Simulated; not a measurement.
# NbN: x(V) = 0.25, 8 atoms, Pm-3m

Take NbN in the rock salt structure (space group Fm-3m, No. 225; a = 4.380 Å) as the base.

The other end (x = 1) is VN in the rock salt structure (space group Fm-3m, No. 225): 8.45 Å³/atom, gap zero.

Perturbation: V replaces 25.0 % of the Nb, ordered in a cell of 8 atoms (starting symmetry Pm-3m) and relaxed. In Pm-3m every atom of this cell sits on a fixed site, so only the lattice parameter could change, and the Nb–N and V–N distances are equal by symmetry.

Computed with an electronic-structure code, PBEsol, PAW, cutoff 420 eV, spin-orbit coupling left out, earlier PAW set. Γ-centred 11×11×11 mesh, Fermi–Dirac width 0.05 eV, for the changed cell.

```json
[
 {"quantity": "volume per atom", "base": "10.50 Å³", "changed": "10.10 Å³", "shift": "-0.40 Å³"},
 {"quantity": "density", "base": "8.45 g/cm³", "changed": "7.92 g/cm³", "shift": "-0.53 g/cm³"},
 {"quantity": "shortest interatomic distance", "base": "2.190 Å", "changed": "2.162 Å", "shift": "-0.028 Å"},
 {"quantity": "band gap", "base": "zero", "changed": "zero", "shift": "–"},
 {"quantity": "magnetic state", "base": "not spin-polarised", "changed": "ferromagnetic", "shift": "–"},
 {"quantity": "mixing energy (to 0.01 eV only: unlike meshes or grids)", "base": "–", "changed": "+0.03 eV/atom", "shift": "–"},
 {"quantity": "deviation of the volume from the linear (Vegard-type) interpolation", "base": "–", "changed": "+1.1 %", "shift": "–"},
 {"quantity": "mean first-shell distances", "base": "–", "changed": "Nb–N 2.162 Å (end compound 2.190 Å), V–N 2.162 Å (end compound 2.037 Å)", "shift": "–"}
]
```

Final structure:

```yaml
crystal:
  lattice:
    - [4.32361, 0.00000, 0.00000]
    - [0.00000, 4.32361, 0.00000]
    - [0.00000, 0.00000, 4.32361]
  atoms:
    - { symbol: N, position: [0.00000, 0.50000, 0.00000] }
    - { symbol: N, position: [0.50000, 0.50000, 0.50000] }
    - { symbol: N, position: [0.00000, 0.00000, 0.50000] }
    - { symbol: N, position: [0.50000, 0.00000, 0.00000] }
    - { symbol: Nb, position: [0.50000, 0.00000, 0.50000] }
    - { symbol: V, position: [0.00000, 0.00000, 0.00000] }
    - { symbol: Nb, position: [0.50000, 0.50000, 0.00000] }
    - { symbol: Nb, position: [0.00000, 0.50000, 0.50000] }
```

Other magnetic orders, which the real material may have, were not ruled out. Each cell is one ordered arrangement of few atoms, which overstates ordering effects compared with a random alloy. Whether these cells are dynamically stable was not tested. The moment seeded on V in pure VN was not kept. Spin-polarised in the final run: Nb3VN4; the other runs are not.
